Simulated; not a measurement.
## (GaAs)5/(InAs)9 zinc blende (001) superlattice on GaAs

A (001) superlattice of 5 double layers of GaAs and 9 of InAs (both in the zinc blende type), in-plane lattice that of GaAs; the cell holds Ga5As14In9.

The numbers are results of PBE (plane waves to 420 eV, PAW), not measurements. Scalar-relativistic, without spin–orbit coupling; PBE gaps are too small against experiment. Its k-point mesh 8×8×1, Fermi–Dirac width 0.01 eV.

```
Quantity                                                                                Result
-----------------------------------------------------------------------  ---------------------
period                                                                                 44.22 Å
in-plane lattice vector                                                                4.064 Å
strain of bulk InAs held on this lattice, in plane and along the normal  -7.10 %, then +7.24 %
PBE gap of the superlattice over the mesh and listed points off it               under 0.05 eV
```

```xyz
28
Lattice="4.0642 0.0000 0.0000 0.0000 4.0642 0.0000 0.0000 0.0000 44.2246" Properties=species:S:1:pos:R:3 pbc="T T T"
Ga     0.0000     0.0000     0.0814
As     2.0321     0.0000     1.5207
Ga     2.0321     2.0321     2.9578
As     0.0000     2.0321     4.3942
Ga     0.0000     0.0000     5.8302
As     2.0321     0.0000     7.2662
Ga     2.0321     2.0321     8.7026
As     0.0000     2.0321    10.1398
Ga     0.0000     0.0000    11.5791
As     2.0321     0.0000    13.0030
In     2.0321     2.0321    14.6733
As     0.0000     2.0321    16.3301
In     0.0000     0.0000    17.9881
As     2.0321     0.0000    19.6476
In     2.0321     2.0321    21.3063
As     0.0000     2.0321    22.9658
In     0.0000     0.0000    24.6245
As     2.0321     0.0000    26.2836
In     2.0321     2.0321    27.9425
As     0.0000     2.0321    29.6014
In     0.0000     0.0000    31.2606
As     2.0321     0.0000    32.9193
In     2.0321     2.0321    34.5787
As     0.0000     2.0321    36.2374
In     0.0000     0.0000    37.8969
As     2.0321     0.0000    39.5549
In     2.0321     2.0321    41.2118
As     0.0000     2.0321    42.8821
```
